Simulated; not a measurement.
Base system: Cu in the fcc (Cu type) structure (space group Fm-3m, No. 225; a = 3.630 Å; relaxed with 0.1 eV smearing). Axes: x, y, z lie along the cube axes.

Level of theory: PBE, no SOC.

For the base:

| Quantity | Result |
|---|---|
| Shortest interatomic distance | 2.567 Å |

Now apply this change: a pure shear with ε_xy = ε_yx = 0.0200, atoms relaxed at fixed cell.

**Question.** What happens to the stress?

**Answer.** The stress (xx, yy, zz, yz, xz, xy; compression positive) comes out as (0.4, 0.4, 0.0, 0.0, 0.0, -3.2) GPa.

**Question.** What happens to the shortest interatomic distance?

**Answer.** The shortest interatomic distance shrinks by 0.0513 Å, from 2.567 Å to 2.515 Å.

**Question.** How does this affect the energy relative to the base?

**Answer.** The energy rises by 4.7 meV/atom.

The cells carry an imposed strain or load. No phonon test of stability was made. All final runs are without spin polarisation.
